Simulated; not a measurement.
Starting structure for the (210) surface of 3C silicon carbide in its 1x1 cell (cut with top plane Si, bottom plane Si), relaxed from an ideal cut (the real face may reconstruct), outermost plane spacing 0.49 Å in the ideal cut (one of several cuts of this face), with 1 Si a cell over the bulk's ratio.

```
CELL_PARAMETERS angstrom
      4.38000     0.00000     0.00000
     -2.19000     4.89699     0.00000
      0.00000     0.00000    27.00000
ATOMIC_POSITIONS crystal
  Si 0.30000 0.60000 0.30049
  C  0.70000 0.90000 0.31863
  Si 0.60000 0.20000 0.33677
  C  0.00000 0.50000 0.35490
  Si 0.90000 0.80000 0.37304
  C  0.30000 0.10000 0.39118
  Si 0.20000 0.40000 0.40932
  C  0.60000 0.70000 0.42745
  Si 0.50000 0.00000 0.44559
  C  0.90000 0.30000 0.46373
  Si 0.80000 0.60000 0.48186
  C  0.20000 0.90000 0.50000
  Si 0.10000 0.20000 0.51814
  C  0.50000 0.50000 0.53627
  Si 0.40000 0.80000 0.55441
  C  0.80000 0.10000 0.57255
  Si 0.70000 0.40000 0.59068
  C  0.10000 0.70000 0.60882
  Si 0.00000 0.00000 0.62696
  C  0.40000 0.30000 0.64510
  Si 0.30000 0.60000 0.66323
  C  0.70000 0.90000 0.68137
  Si 0.60000 0.20000 0.69951
```

Level of theory: PBE (plane waves to 420 eV, PAW).

Slab: 23 atoms, C11Si12, 10.8 Å thick at the start; k 7x5x1, smearing 0.025 eV, dipole-corrected; all atoms relaxed; held to the start's symmetry, so lower structures may exist; no spin, no spin-orbit, no U.

Problem. Which atoms move most when this structure relaxes, how far, and what energy is gained?

Solution. the energy falls by 2.02 eV; 2 Si–Si bonds formed. Moves over a fifth of the largest (Å, atoms counted from 1):

| atom | Δx | Δy | Δz |
|---|---|---|---|
| Si1 | 0.37 | -0.23 | 0.31 |
| Si23 | 0.37 | 0.23 | -0.31 |
| C2 | -0.13 | -0.03 | 0.02 |
| C22 | -0.13 | 0.03 | -0.02 |

Path of the relaxation:

```
step  E − E_final (eV)
----  ----------------
1                2.019
2                1.012
3                0.232
4                0.065
5                0.004
6                0.000
7                0.000
```
